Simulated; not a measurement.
Subject: the energy of the reaction as written. Reaction: 16 C (graphite) + Ni (fcc) → cell A. A negative value means that the right-hand side lies lower.

Cell A: a sheet of composition NiC16 built on C (graphite, P6₃/mmc) (0001), with 12 atoms on that crystal's sites, 17 atoms, hexagonal cell of 4.93 Å (21.0 Å²), symmetry P6/mmm within 0.02 Å, 3.7 Å thick under 15 Å of vacuum, in-plane vectors held at the crystal's; planes from bottom to top: C8 | Ni | C8; foreign atoms: Ni bound to 12 C at 2.33 Å; spin state with PBE: net moment 0.2 μB a cell, k-point mesh 7×7×1.
```
CELL_PARAMETERS angstrom
      4.92992     0.00000     0.00000
     -2.46496     4.26944     0.00000
      0.00000     0.00000    19.03125
ATOMIC_POSITIONS crystal
  C  0.16725 0.33450 0.40356
  C  0.33450 0.16725 0.40356
  C  0.16725 0.83275 0.40356
  C  0.33333 0.66667 0.40337
  C  0.66667 0.33333 0.40337
  C  0.83275 0.16725 0.40356
  C  0.66550 0.83275 0.40356
  C  0.83275 0.66550 0.40356
  Ni 0.00000 0.00000 0.50000
  C  0.16725 0.33450 0.59644
  C  0.33450 0.16725 0.59644
  C  0.16725 0.83275 0.59644
  C  0.33333 0.66667 0.59663
  C  0.66667 0.33333 0.59663
  C  0.83275 0.16725 0.59644
  C  0.66550 0.83275 0.59644
  C  0.83275 0.66550 0.59644
```

Reference: C (graphite, P6₃/mmc), 16 atoms in the cell, the relaxed perfect crystal repeated, atoms not moved again, k-point mesh 7×7×4 on the run's own vectors.

Reference: Ni (fcc, Fm-3m), 1 atom in the cell; spin state with PBE: net moment 0.6 μB a cell, k-point mesh 30×30×30 on the run's own vectors. Conventional cell: a = 3.480 Å, b = 3.480 Å, c = 3.480 Å, α = 90.00°, β = 90.00°, γ = 90.00°.

All numbers come from an electronic-structure code, plane waves with PAW, its PAW set soft_1, cutoff 420 eV, 500 eV for r2SCAN. The structures are at rest with PBE+D3(BJ), within the held lattices; other levels are single points on them. Neutral cells; Fermi-Dirac smearing of at most 0.10 eV in the solids, energies taken to zero width. The lattices are those relaxed with PBE+D3(BJ) or held as stated, so at other levels the solids can be strained, which adds to the spread. A dispersion term (D3(BJ), or D4 for r2SCAN) was computed beside these levels and is taken off wherever the name lacks it. No zero-point or thermal terms. Cells are local rest points, mostly with their start's symmetry. Spin states are those reached from the starting moments, not proven ground states. Cell A has symmetry P6/mmm within 0.02 Å and got no random move, so less symmetric positions, which may lie lower, weren't tried.

### Question
Give the value at the level r2SCAN+D4.

### Answer
3.30 eV, for 16 C (graphite) + Ni (fcc) → cell A.

### Question
List the value at the remaining levels and say how far they part.

### Answer
| Functional | value (eV) | less r2SCAN+D4 |
|---|---|---|
| PBE | 2.60 | -0.70 |
| PBE+D3(BJ) | 3.58 | 0.28 |
| r2SCAN | 2.89 | -0.41 |

The levels shown span 0.98 eV, from PBE (2.60) to PBE+D3(BJ) (3.58).
